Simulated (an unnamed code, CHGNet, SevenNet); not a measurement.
**TaC (model structure, started from the NbAs type, I4₁md, No. 109, 4 atoms in the cell): properties by level of theory**

| level (code) | lattice parameter a (Å) | c axis length (Å) |
|---|---|---|
| CHGNet 0.3.0 | 2.940 | 10.749 |
| SevenNet-0 | 2.946 | ___ |
| SevenNet-l3i5 | ___ | ___ |
| LDA (unnamed code) | 2.906 | 10.482 |
| PBE-D3(BJ) (unnamed code) | ___ | 10.555 |

Task: Fill in the missing entries.

Result: 
- SevenNet-0, c axis length (Å): 10.656
- SevenNet-l3i5, lattice parameter a (Å): 2.968
- SevenNet-l3i5, c axis length (Å): 10.690
- PBE-D3(BJ) (unnamed code), lattice parameter a (Å): 2.929

Caveats: the cell moved over 20 % in volume from its start. The unnamed code's density-functional and Hartree–Fock values are scalar-relativistic unless marked +SOC, with PAW data made under PBE.

A model structure was made by putting elements into a prototype or built by hand; it is no filed structure, need not be a known phase, and can be a saddle point held by its symmetry.
